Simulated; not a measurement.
The parent structure is ScF3 in the ReO3 type structure (space group Pm-3m, No. 221; a = 4.020 Å).

Levels (PAW): PBEsol (420 eV, scalar-relativistic without spin-orbit coupling); r2SCAN (500 eV, no spin-orbit coupling).

The geometry is relaxed with PBEsol.

- PBEsol pressure: -0.01 GPa
- PBEsol band gap: 6.26 eV
- PBEsol width of the top valence band: 0.57 eV

Q: What does r2SCAN give at this geometry for the pressure, band gap and width of the top valence band?

A: The pressure rises by 0.742 GPa, from -0.01 GPa to 0.74 GPa; the band gap goes up by 0.76 eV to 7.02 eV; the width of the top valence band remains 0.57 eV.

Single points use the geometry relaxed with PBEsol. Their cutoffs differ, which shifts pressures a little. No phonon test of stability was made. The base started in R32 and relaxed to Pm-3m at this level. The final runs are not spin-polarised.
